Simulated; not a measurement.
Base system: HgS in the zinc blende structure (space group F-43m, No. 216; a = 5.992 Å). Axes: x, y, z lie along the cube axes.

Calculations: PBE/PAW, spin-orbit coupling left out.

Strains are applied to the cell and any free atomic positions relax; under biaxial strain the out-of-plane vector relaxes too.

One change was made to it. Results:

The energy rises by 1.0 meV/atom; the volume per atom drops by 0.26 Å³ to 26.63 Å³; the pressure (mean of the normal stresses, compression positive) goes from zero to 0.5 GPa.

What was done to the base?
A. biaxial strain +1.67 %, plane normal [111], relaxed out of plane
B. biaxial strain −0.83 %, plane normal [111], relaxed out of plane
C. biaxial strain −2.50 %, plane normal [111], relaxed out of plane
D. biaxial strain −0.42 %, plane normal [111], relaxed out of plane

B, biaxial strain −0.83 %, plane normal [111], relaxed out of plane. For comparison, the volume per atom in the other runs: biaxial strain −0.42 %, plane normal [111], relaxed out of plane gives 26.75 Å³; biaxial strain +1.67 %, plane normal [111], relaxed out of plane gives 27.42 Å³; biaxial strain −2.50 %, plane normal [111], relaxed out of plane gives 26.12 Å³.

A case with no gap was solved on a k-mesh chosen for an insulator, which is coarse for it. No phonon test of stability was made. All final runs are without spin polarisation. Gaps under 0.05 eV, about the width of the smearing, are given as zero.
